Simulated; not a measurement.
A run: KNbO3 with a change (biaxial strain +0.80 %, plane normal [111], relaxed out of plane); DFT with PBEsol, PAW potentials and a 420 eV plane-wave cutoff, without spin-orbit coupling.

Input:

Input:
```yaml
crystal:
  lattice:
    - [5.6828539606, 0, 0]
    - [2.8414269803, 4.9214958959, 0]
    - [2.8414269803, -1.640498632, 2.2923961833]
  atoms:
    - { symbol: K, position: [0, 0, 0] }
    - { symbol: Nb, position: [0, 0.5, 0.5] }
    - { symbol: O, position: [0, 0.5, 0] }
    - { symbol: O, position: [0.5, 0.5, 0] }
    - { symbol: O, position: [0.5, 0, 0] }
basis: { ecutwfc: 420, ecutrho_ratio: 4, xc_grid: 2, fft_grid_basis: typed }
kpoints: { mp_grid: { grid: [8, 8, 8] } }
hamiltonian:
  xc: pbesol
  dispersion: none
  pseudopotentials: { kind: paw }
scf: { occupations: { method: fermi_dirac, width: 0.05 } }
relax: { f_tol: 0.005, max_steps: 50, cell: { stress_tol: 0.01, fix: [a, b, gamma] } }
output: { forces: true, stress: true }
checkpoint: { write: state.ck, write_every: 1000 }
```

Output (explanatory and most iteration lines left out):

```
Relaxation: its limit of steps is 50 (relax.max_steps)
Pseudopotential: K, paw, valence charge 9
Pseudopotential: Nb, paw, valence charge 13
Pseudopotential: O, paw, valence charge 6
Crystal: 5 atoms, lattice volume = 64.114 Å³
Basis set: ecut = 420 eV, 1273 PW (Γ), exchange–correlation on 80×80×54 points (8 copies of the dense FFT grid, shifted against one another)
Bands: 25, of which v1, the nominal top of the filled ones, is band 20 counted from 1 (19 counted from 0)
Symmetry: 12 space group operations
Space group: R-3m (ITA 166), of the structure as read, at distance tolerance 4.0e-5 Å
k-points: 65 of 512
Functional: x = pbesol(κ = 0.804, μ = 0.12345679012345678), c = pbesol(β = 0.046)
SCF iter   1: F=—  HF=-7699.324463 eV  |F-HF|=—  |Δ(HF+E_count)|=         —  Δρ=1.65e-2  dr2=1.49e-1  ethr=1.77e-3  ⟨swp⟩=5.9  Hψ=7885  notcnv=0
SCF iter   2: F=—  HF=-7699.295897 eV  |F-HF|=—  |Δ(HF+E_count)|=   2.86e-2  Δρ=5.70e-3  dr2=2.07e-2  ethr=3.72e-4  ⟨swp⟩=2.0  Hψ=3103  notcnv=0  defer=51
SCF 1 converged in 7 iterations: F = -7699.291744 eV  dr2 = 1.02e-8
relax step   1: F+E_penalty+E_count = -7699.29174377 eV  Δ(F+E_penalty+E_count) = +0.000e0 eV  max|allowed force component| = 1.599e-29 eV/Å  Δτ_max = 0.0000 Å  P = -2.217 GPa  Ω = 64.114 Å³  fix = [a, b, gamma]  reactions: a -2.961, b -2.961 GPa  (7 SCF iters, dr2 threshold 1.00e-7 eV, accepted)
[... steps on the carried basis left out ...]
relax step   5: F+E_penalty+E_count = -7699.29206886 eV  Δ(F+E_penalty+E_count) = -2.058e-5 eV  max|allowed force component| = 2.693e-29 eV/Å  Δτ_max = 0.0000 Å  P = -1.788 GPa  Ω = 63.962 Å³  energy of the carried Pulay correction = +2.011e-5 eV  fix = [a, b, gamma]  reactions: a -2.681, b -2.681 GPa  (4 SCF iters, dr2 threshold 1.86e-9 eV, accepted)
Crystal: 5 atoms, lattice volume = 63.962 Å³
SCF iter   1: F=—  HF=-7699.292046 eV  |F-HF|=—  |Δ(HF+E_count)|=         —  Δρ=1.44e-6  dr2=8.59e-10  ethr=3.00e-8  ⟨swp⟩=3.0  Hψ=11951  notcnv=0
SCF iter   2: F=—  HF=-7699.292055 eV  |F-HF|=—  |Δ(HF+E_count)|=   8.62e-6  Δρ=9.37e-7  dr2=3.28e-10  ethr=2.15e-12  ⟨swp⟩=3.2  Hψ=3580  notcnv=0
SCF 6 converged in 5 iterations: F = -7699.292055 eV  dr2 = 6.83e-13
SCF converged after 5 iterations
Free energy (F): -7699.292055 eV
Internal energy: -7699.292055 eV  (E = F + TS)
E sigma→0 (E₀):  -7699.292055 eV
Entropy (-TS):   -0.000000 eV (-0.000 meV/atom)
Fermi energy:    9.073904 eV
--- Forces (eV/Å), atoms counted from 1 ---
  atom   1  K      0.00000000     0.00000000     0.00000000
  atom   2  Nb     0.00000000     0.00000000     0.00000000
  atom   3  O      0.00000000     0.00000000    -0.00000000
  atom   4  O      0.00000000    -0.00000000     0.00000000
  atom   5  O      0.00000000     0.00000000     0.00000000
--- Stress (GPa, compression-positive) ---
       -2.681269       0.000000       0.000000
       -0.000000      -2.681269      -0.000000
       -0.000000      -0.000000      -0.000869
  P = ⅓ Tr σ = -1.7878 GPa (-17.878 kbar)
--- Relaxed structure (4 steps of the walk, 4 accepted, 2 SCFs on fresh bases) ---
  cell:  # Å, volume = 63.9622 Å³
    - [5.682853960613503, 6.315693744070109e-41, -3.216060447402438e-46]
    - [2.8414269803067516, 4.921495895888306, 3.578148932089017e-11]
    - [2.8414269803067516, -1.6404986319793957, 2.2869677415818375]
  atoms:
    - { symbol: K, position: [2.8121886098185603e-36, -3.715088935791377e-36, 3.500576454198878e-37] }
    - { symbol: Nb, position: [-5.551115123125783e-17, 0.5, 0.5] }
    - { symbol: O, position: [-2.8968591237828875e-17, 0.5, -1.6155871338926322e-27] }
    - { symbol: O, position: [0.5000000000000001, 0.5, -1.6155871338926322e-27] }
    - { symbol: O, position: [0.5, 1.1765384909069785e-36, 3.500576453435355e-37] }
```

No phonon test of stability was made. The cell was made from KNbO3 in the cubic perovskite structure (space group Pm-3m, No. 221) by this change: biaxial strain +0.80 %, plane normal [111], relaxed out of plane. Many cubic perovskites are stable only at high temperature; tilts and polar distortions were not tested. This is not the structure that KNbO3 has at room temperature and ambient pressure.
